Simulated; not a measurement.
We consider antifluorite Li2Te, described by HSE06 (plane waves, PAW).

Settings: plane-wave cutoff 460 eV, 8×8×8 k mesh, Fermi–Dirac smearing 0.01 eV, scalar-relativistic PAW data made under PBE.

Response to compression and expansion:

| V (Å³/atom) | P (GPa) | direct gap at Γ (eV) | smallest gap on the k mesh (eV) |
|---|---|---|---|
| 21.542 | 1.55 | 4.264 | 3.109 |
| 22.108 | 0.73 | 4.151 | 3.145 |
| 22.414 | 0.33 | 4.093 | 3.164 |
| 22.675 | 0.00 | 4.044 | 3.179 |
| 23.242 | -0.64 | 3.942 | 3.209 |
| 23.809 | -1.21 | 3.844 | 3.236 |

The fundamental gap (3.18 eV at the equilibrium volume, on the SCF mesh) lies elsewhere than Γ–Γ.

Spin–orbit coupling is not included; with these elements it can move the gap by several tenths of an eV or more.
